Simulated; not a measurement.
monolayer 1T PtS2: the defect Ti_Pt

All values below come from PBE, PAW (plane waves to 420 eV). Set-up: 48-site cell; 3×3×1 Γ-centred k-points; start: the Pt site; no spin–orbit coupling; no Hubbard U; not converged in cell size.

Neighbours after relaxation, in Å: of the Ti atom: S 2.38, S 2.38, S 2.46, S 2.47, S 2.59, S 2.59, Pt 3.24.

Formation energies E_f are those of the neutral cell. Chemical conditions: Pt-richest allowed (Δμ(Pt) = -0.63 eV, Δμ(Ti) = -3.21 eV, bounded by PtS (P4_2/mmc), TiS3 (P2_1/m); only phases computed here count, gases as isolated molecules at 0 K); S-rich (Δμ(Pt) = -1.14 eV, Δμ(Ti) = -3.97 eV, bounded by TiS3 (P2_1/m); only phases computed here count, gases as isolated molecules at 0 K). Reference phases: Pt: fcc Pt, Ti: hcp Ti.

```tsv
charge	moment (μB)	point group	largest move off a lattice site (Å)	E_f, Pt-richest allowed (eV)	E_f, S-rich (eV)
0	not spin-polarised	C2	0.31	0.42	0.67
```

Point groups are those of the whole cell at tolerances of 0.03 and 0.1 Å ("near" where only the looser one holds); none is given for unsettled states.

All states together cost about 29 core-minutes (a rough figure).
